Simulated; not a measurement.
SiS2 (Ibam, No. 72), treated with PBE-D3(BJ) (plane waves, PAW).

Numerical settings: plane-wave cutoff 520 eV, 8×8×8 k mesh, Fermi–Dirac smearing 0.01 eV, scalar-relativistic PAW data made under PBE.

Cell (relaxed at this level):

```xyz
6
Lattice="-2.7633 2.7034 4.7819 2.7633 -2.7034 4.7819 2.7633 2.7034 -4.7819" Properties=species:S:1:pos:R:3 pbc="T T T"
Si     4.1450     0.0000     0.0000
Si     1.3817     0.0000     0.0000
S      2.7633     1.5306     3.6407
S      2.7633     1.1728    -1.1412
S      0.0000     1.5306     5.9231
S      0.0000     1.1728     1.1412
```

Task: Estimate the bulk modulus B0, band gap, smallest direct gap on the k points sampled and Γ–Γ gap that the calculation returns.

Result: 
bulk modulus B0: 12.1 GPa
band gap: 2.61 eV (indirect)
smallest direct gap on the k points sampled: 2.98 eV
Γ–Γ gap: 4.01 eV

Note: the bulk modulus comes from volumes at which shape and atoms were relaxed.

The computed numbers hold no vibrational or temperature effects.

Computing time: around 7 core-minutes (rough).
